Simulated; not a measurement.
Base system: a 15-atom supercell of BaTiO$_{3}$ in the cubic perovskite structure (space group Pm-3m, No. 221; a = 4.019 Å) at its relaxed geometry.

(Cell as relaxed with PBE.)

Levels (PAW): PBE (420 eV, no SOC); PBEsol (420 eV, without spin-orbit coupling).

Each level relaxes its own structure.

One thing is altered: one Ti atom is added in an open site, starting 1.74 Å from the nearest host atom, atoms relaxed at fixed cell, starting from a slightly rattled geometry.

```json
[
 {"quantity": "final site of the added atom", "PBE": "4 O at 2.04 Å (square planar)", "PBEsol": "4 O at 2.01 Å (square planar)"},
 {"quantity": "pressure", "PBE": "13.9 GPa", "PBEsol": "14.4 GPa"},
 {"quantity": "largest displacement of a host atom from its site in the perfect cell", "PBE": "0.47 Å", "PBEsol": "0.46 Å"}
]
```

Both put the added atom in the same kind of site, square planar with 4 O, with slightly longer bonds in PBE's larger cell; PBE's pressure lies 0.5 GPa below PBEsol's. Neither level is exact; PBEsol is the comparison here, not a measurement.

The magnetic state is the one reached from the starting moments; the real material's order can differ, and small cells can't hold many antiferromagnetic ones. In so small a cell the defect repeats every few ångströms: this is an ordered compound, not a dilute defect. The mesh was chosen for an insulator and is coarse for the gapless case. No Hubbard U is applied, and correlation can decide whether such a compound is a metal. Spin-polarised in the final run: PBE Ti interstitial (started 1.74 Å from the nearest host atom) and PBEsol Ti interstitial (started 1.72 Å from the nearest host atom); the other runs are not. Many cubic perovskites are stable only at high temperature; tilts and polar distortions were not tested. This is not the structure that BaTiO3 has at room temperature and ambient pressure.
